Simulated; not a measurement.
# N interstitial in hcp Os

The numbers are results of PBE, PAW (plane waves to 420 eV), not measurements. Cell and caveats: 48-site cell; 4×4×4 shifted k-points; start: void with 6Os nearest; energies good to tenths of an eV; the relaxation kept the symmetry of the starting site; flagged in the runs: a host that isn't quite at rest in this cell.

Neighbours after relaxation, in Å: of the N atom: Os 2.04, Os 2.04, Os 2.04, Os 2.04, Os 2.05, Os 2.05.

Formation energies E_f are those of the neutral cell. Chemical conditions: host crystal and elements as references (Δμ(N) = 0.00 eV; N taken from its element, since no compound that bounds it was computed at this level; only phases computed here count, gases as isolated molecules at 0 K). Reference phases: N: N2 molecule in a box.

The name describes the start; the neighbours show where the atoms ended.

| charge | moment (μB) | largest move off a lattice site (Å) | E_f, host crystal and elements as references (eV) |
|---|---|---|---|
| 0 | not spin-polarised | 0.13 | 3.56 |

Not the lowest form: the same atoms on another site or from another start ended lower, by 0.40 eV at charge 0.

Flagged in the runs: a host that isn't quite at rest in this cell.
